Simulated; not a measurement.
# Response to strain in HfO2

Consider HfO$_{2}$ in the fluorite structure (space group Fm-3m, No. 225).

```yaml
crystal:
  lattice:
    - [0.00000, 2.52188, 2.52188]
    - [2.52188, 0.00000, 2.52188]
    - [2.52188, 2.52188, 0.00000]
  atoms:
    - { symbol: Hf, position: [0.00000, 0.00000, 0.00000] }
    - { symbol: O, position: [0.25000, 0.25000, 0.25000] }
    - { symbol: O, position: [0.75000, 0.75000, 0.75000] }
```

Cartesian axes are those of the cell as printed.

Strains are applied to the cell and any free atomic positions relax.

Computed with PBEsol/PAW, no spin-orbit coupling.

Candidates:
(a) uniaxial strain ε_zz = −3.00 %
(b) uniaxial strain ε_zz = +3.00 %
(c) uniaxial strain ε_zz = −0.50 %
(d) uniaxial strain ε_zz = +1.00 %
(e) uniaxial strain ε_zz = +2.50 %

Notes on the quantities. energy relative to the base: free energy F.

**Question.** Order them by energy relative to the base, highest first.

**Answer.** (a) uniaxial strain ε_zz = −3.00 % (+18 meV/atom), (b) uniaxial strain ε_zz = +3.00 % (+17 meV/atom), (e) uniaxial strain ε_zz = +2.50 % (+12 meV/atom), (d) uniaxial strain ε_zz = +1.00 % (+1.9 meV/atom), (c) uniaxial strain ε_zz = −0.50 % (+0.5 meV/atom)

No phonon test of stability was made. This is not the structure that HfO2 has at room temperature and ambient pressure.
